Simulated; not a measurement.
Starting structure for a constructed model of the (110) surface of bcc W, a cell of two sites (a+b, b-a) layer of Cl, one a cell, on the site that continues the host's stacking (bottom of the slab: a bare face, its two planes held).

```yaml
crystal:
  lattice:
    - [1.83845, 2.59996, 0.00000]
    - [-3.67690, 2.59996, 0.00000]
    - [0.00000, 0.00000, 30.00000]
  atoms:
    - { symbol: W, position: [0.50000, 0.00000, 0.27479] }
    - { symbol: W, position: [0.00000, 0.50000, 0.27479] }
    - { symbol: W, position: [0.00000, 0.00000, 0.34984] }
    - { symbol: W, position: [0.50000, 0.50000, 0.34984] }
    - { symbol: W, position: [0.50000, 0.00000, 0.42490] }
    - { symbol: W, position: [0.00000, 0.50000, 0.42490] }
    - { symbol: W, position: [0.00000, 0.00000, 0.49995] }
    - { symbol: W, position: [0.50000, 0.50000, 0.49995] }
    - { symbol: W, position: [0.50000, 0.00000, 0.57501] }
    - { symbol: W, position: [0.00000, 0.50000, 0.57501] }
    - { symbol: W, position: [0.00000, 0.00000, 0.65006] }
    - { symbol: W, position: [0.50000, 0.50000, 0.65006] }
    - { symbol: Cl, position: [0.50000, 0.00000, 0.72521] }
```

All values below come from PBE (plane waves to 420 eV, PAW).

Model: 13-atom slab, 13.5 Å thick at the start with caps and adatoms (thin: gaps and levels are the slab's own), 12x8x1 mesh, Fermi-Dirac 0.1 eV, dipole correction, 4 atoms held, the rest relaxed; symmetry of the start imposed; no spin, no spin-orbit, no U. Held atoms (counted from 1): 1, 2, 3, 4.

**Question.** Which atoms move most when this structure relaxes, how far, and what energy is gained?

**Answer.** the energy falls by 0.23 eV. It is one candidate, not shown to be the stable structure of the face. Moves over a fifth of the largest (Å, atoms counted from 1):

| atom | Δx | Δy | Δz |
|---|---|---|---|
| Cl13 | 0.00 | 0.00 | -0.29 |
| W12 | 0.00 | 0.00 | -0.09 |

Path of the relaxation:

```
step  E − E_final (eV)  largest force component (eV/Å)
----  ----------------  ------------------------------
1                0.226                           1.192
2                0.083                           1.210
3                0.007                           0.207
4                0.003                           0.158
5                0.000                           0.015
6                0.000                           0.015
```
